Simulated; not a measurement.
# ZnF2: stress against strain

ZnF2 (rutile, P4_2/mnm, 11.603 Å³/atom at rest, c along z) under an equal strain ε in the (001) plane with the normal axis free, as in a coherent film. PBEsol in a plane-wave DFT program (PAW, default set), 420 eV, 7×7×11 Γ-centred mesh, Fermi-Dirac smearing 0.05 eV; ions are relaxed within the symmetry of each cell. Stress is positive for a compressed cell.

Here s stands for strain and y for stress xx.

| strain (%) | stress xx (GPa) |
|---|---|
| -1.20 | 1.66 |
| -0.60 | 0.82 |
| 0.00 | 0.01 |
| 0.60 | -0.78 |
| 1.20 | -1.53 |
| 3.00 | ? |

### Question
Fit y against s with a straight line, and predict the withheld value at s = 3.00.

### Answer
Means: s 0, y 0.036. About the means, the sum of products is -4.7880 and the sum of squares of s is 3.6000; the slope is their ratio. Least squares gives y = 0.036 - 1.3300·s. Residuals (row less fit): 0.028, -0.014, -0.026, -0.018, 0.030; standard error 0.031 (degrees of freedom: 3). The slope gives the biaxial elastic modulus of this plane = 133 ± 1.6 GPa. At the withheld row, y = 0.036 - 1.3300 × 3.0 = -3.954 GPa. The calculation gives -3.56 GPa, 0.394 GPa above the prediction (7.5 % of the range of y with the withheld value included). The row lies outside the fitted rows, so this is an extrapolation. From the scatter of the fitted rows alone, a prediction at this place has a standard error of 0.060 GPa, so the miss is 6.6 times that.

One order more, fitted to all 11 runs of the series, follows each within 0.02, so the miss is the next term of a smooth law. Rows are the converged runs of the series near zero and its far end; series whose fitted rows scatter by over a few per cent of the range, as at a crossing or softening among them, aren't shown in this form. Most that stay on the fit to the last digits aren't either.
